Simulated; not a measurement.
Consider K$_{2}$NaYF$_{6}$ (space group Fm-3m, No. 225; a = 8.7286 Å; a cell from a computed database, its experimental status unchecked). Axes: x, y, z lie along the cube axes.

Level of theory: plane-wave PAW DFT at the r2SCAN level (unnamed code 500 eV), no spin-orbit coupling, earlier PAW set.

A first run, uniaxial strain ε_zz = +1.11 %, gives secant values C11 ≈ 84 GPa and C12 ≈ 17 GPa from its stress. A second run applies isotropic strain −1.13 %.

### Question
What does linear elasticity predict for the bulk modulus −ΔP/(ΔV/V₀) in the second run, and what does the run give?

### Answer
Linear elasticity: (C11 + 2 C12)/3 = 39 GPa. The run gives 47 GPa; any difference comes from nonlinear terms at these strains and numerical noise.

No phonon test of stability was made.
